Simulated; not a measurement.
Defect: Al vacancy in ZrAl3 (Pm-3m), neutral cell. The step: one Al atom jumps into the vacancy from a nearby Al site; the atom moves 2.76 Å along (0.48, -0.48, 0.00) of the unit cell; the moving atom starts with neighbours 2 Al at 2.84, 2 Al at 2.90, 2 Al at 2.93, Al at 2.97; 2 Zr at 2.87, 2 Zr at 2.94 Å and ends with 2 Al at 2.84, 2 Al at 2.90, 2 Al at 2.94, Al at 2.97; 2 Zr at 2.87, 2 Zr at 2.94 Å. A PBE band (plane-wave PAW, a 2×2×2 k-point mesh shifted by half a step, 32 host sites, 28 SCF runs with any check of the saddle's order, static, no finite-size correction) gives a forward barrier of 0.82 eV. The saddle point's order was not checked, and it lies on a symmetry element of the cell, where a band can be held. The host's phase is taken as given; its stability against other phases was not computed. Forms of the defect that were not tried may lie lower.

Single points at the band's start and saddle point can refine it. Rough cost of one point, in units of the band's mean SCF on the same machine:

```csv
Level,Cost of one point
"PBE, a 4×4×4 k-point mesh shifted by half a step",about 7
"r2SCAN at 500 eV, a 2×2×2 k-point mesh shifted by half a step",about 3
```

Question: Which of these move the barrier by more than 0.1 eV, and how far does each move it?

Answer: Not one does. PBE, a 4×4×4 k-point mesh shifted by half a step: +0.07 eV; r2SCAN at 500 eV, a 2×2×2 k-point mesh shifted by half a step: +0.07 eV. Each functional is compared with PBE at the same k-points.

The program is a first-principles code.
